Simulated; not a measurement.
# BN, response to strain

The parent structure is BN in the zinc blende structure (space group F-43m, No. 216).

```xyz
2
Lattice="0.0000 1.8120 1.8120 1.8120 0.0000 1.8120 1.8120 1.8120 0.0000" Properties=species:S:1:pos:R:3 pbc="T T T"
N      2.7181     2.7181     2.7181
B      0.0000     0.0000     0.0000
```

Cartesian axes are those of the cell as printed.

Strains are applied to the cell and any free atomic positions relax; under stress the whole cell relaxes.

All numbers come from PBE/PAW, scalar-relativistic without spin-orbit coupling, earlier PAW set.

Candidates:
(a) uniaxial strain ε_yy = +3.11 %
(b) isotropic strain −5.06 %
(c) uniaxial stress, 3 GPa compression along x

Before the change:

| Property | Value |
|---|---|
| Band gap | 4.46 eV |

Question: Order them by band gap, lowest first.

Answer: (a) uniaxial strain ε_yy = +3.11 % (4.16 eV), (c) uniaxial stress, 3 GPa compression along x (4.37 eV), (b) isotropic strain −5.06 % (4.61 eV)

Stability under load was not tested beyond the relaxation.
